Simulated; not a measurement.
Start from BeSe in the zinc blende structure (space group F-43m, No. 216; a = 5.178 Å). Axes: x, y, z lie along the cube axes.

Structures relaxed with PBE (PAW, no spin-orbit coupling).

Base:

Simulated powder pattern, Co Kα, λ = 1.79026 Å (kinematic, ideal powder, no thermal factors, no anomalous dispersion; the 14 strongest lines at most, above 2 %, up to 2θ = 90°):

```
2θ (°)  I/Imax (%)    hkl
------  ----------  -----
34.85          100  (111)
40.46           42  (200)
58.55           39  (220)
69.98           40  (311)
73.58           10  (222)
87.51          6.8  (400)
```

One thing is altered: the cell is compressed by 0.50 % along z with no lateral relaxation, atoms relaxed at fixed cell.

After the change:

Simulated powder pattern, Co Kα, λ = 1.79026 Å (kinematic, ideal powder, no thermal factors, no anomalous dispersion; the 14 strongest lines at most, above 2 %, up to 2θ = 90°):

| 2θ (°) | I/Imax (%) | hkl |
|---|---|---|
| 34.91 | 100 | (111) |
| 40.46 | 28 | (200) |
| 40.67 | 14 | (020) |
| 58.55 | 13 | (202) |
| 58.71 | 26 | (220) |
| 70.01 | 27 | (311) |
| 70.31 | 13 | (131) |
| 73.73 | 10 | (222) |
| 87.51 | 4.5 | (400) |
| 88.06 | 2.2 | (040) |

The indices refer to the base's conventional cell; one index is shown for lines that coincide. The space group is now I-4m2 (No. 119).

The cells carry an imposed strain or load. Stability against distortions was not tested.
